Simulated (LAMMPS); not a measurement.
An MD run on a free wire of C (diamond structure), 20 Å across, axis along the third conventional axis, 1544 atoms, heated at 6.0e+12 K/s. Its periodic length is free at zero stress until 4 % of the atoms move, then held.

All values are model results, not measurements: classical MD, pair style tersoff, file SiCGe.tersoff (SiCGe.tersoff-Si(D)-C), run in LAMMPS.

Question: Give potential energy (eV/atom) against T (K) as the simulation yields it.

Answer: 
```tsv
T (K)	potential energy (eV/atom)
1200	-6.8158
1320	-6.7986
1440	-6.7834
1560	-6.7639
1680	-6.7482
1800	-6.7315
1920	-6.7138
2040	-6.6988
2160	-6.6853
2280	-6.6683
2400	-6.6491
2520	-6.6387
2640	-6.6193
2760	-6.6077
2880	-6.6017
3000	-6.5805
3120	-6.5688
3240	-6.5689
3360	-6.5487
3480	-6.5381
3600	-6.5250
3720	-6.5056
3840	-6.4890
3960	-6.4648
4080	-6.4334
4200	-6.4027
4320	-6.3798
4440	-6.3457
4560	-6.3190
4680	-6.2877
4800	-6.2448
4920	-6.1674
5040	-6.1314
5160	-6.0761
5280	-6.0299
5400	-5.9607
```

Caution: at ambient pressure real C sublimes or decomposes before or as it melts, so this liquid is the model's. Caution: in nature this polymorph isn't the stable one over the whole range of temperature at this pressure. The wire starts as diamond, but its share of solid-like atoms falls from 0.83 at 1200 K to 0.20 at 3480 K, well before it melts near 4860 K.
